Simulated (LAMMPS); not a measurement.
One test with several potentials: a wire of Si (diamond structure), 30 Å across along [110] of the conventional cell, pulled at 1e+09 /s and 300 K to an engineering strain of 0.35.

Potentials compared:
- MEAM Si_1.meam.spline: classical MD, pair style meam/spline, file Si_1.meam.spline (LAMMPS); Lenosky, Sadigh, Alonso, Bulatov, de la Rubia, Kim, Voter and Kress, Modell Simul Mater Sci Eng, 8, 825 (2000)
- Si.edip: classical MD, pair style edip, file Si.edip (LAMMPS); Justo, Bazant, Kaxiras, Bulatov and Yip, Phys Rev B, 58, 2539 (1998)
- Si.sw: classical MD, pair style sw, file Si.sw (LAMMPS); Stillinger and Weber,  Phys Rev B, 31, 5262, (1985)
- Si.tersoff: classical MD, pair style tersoff, file Si.tersoff (LAMMPS); Tersoff, Phys Rev B, 37, 6991 (1988)
- Si.tersoff.modc: classical MD, pair style tersoff/mod/c, file Si.tersoff.modc (LAMMPS)
- SiCGe.tersoff-Si(D)-Ge: classical MD, pair style tersoff, file SiCGe.tersoff (SiCGe.tersoff-Si(D)-Ge) (LAMMPS); Tersoff, Phys Rev B, 39, 5566 (1989)
- SiC_1994.tersoff: classical MD, pair style tersoff, file SiC_1994.tersoff (LAMMPS); Tersoff, Phys Rev B, 49, 16349 (1994)
- SiC_Erhart-Albe.tersoff: classical MD, pair style tersoff, file SiC_Erhart-Albe.tersoff (LAMMPS); Erhart and Albe, Phys Rev B, 71, 035211 (2005)

| potential | Young's modulus | first peak stress | strain there |
|---|---|---|---|
| Si.edip | 120 GPa | 11 GPa | 0.15 |
| MEAM Si_1.meam.spline | 97 GPa | 12 GPa | 0.15 |
| Si.sw | 120 GPa | 14 GPa | 0.16 |
| Si.tersoff | 29 GPa | 5.6 GPa | 0.31 |
| Si.tersoff.modc | 140 GPa | 10 GPa | 0.15 |
| SiCGe.tersoff-Si(D)-Ge | 130 GPa | 25 GPa | 0.29 |
| SiC_1994.tersoff | 130 GPa | 25 GPa | 0.30 |
| SiC_Erhart-Albe.tersoff | 140 GPa | 20 GPa | 0.31 |

Caution (SiCGe.tersoff-Si(D)-Ge, SiC_1994.tersoff and SiC_Erhart-Albe.tersoff): the potential's cutoff function between first and second neighbours stiffens stretched bonds, which raises strength and failure strain. Si.tersoff.modc shows no such rise here.

Under Si.tersoff the wire had shrunk along its axis and changed its structure before the pull: at the final strain it was 119 Å long, against 124 to 126 Å under the other potentials. Its row is therefore not that of an intact diamond-structure wire.
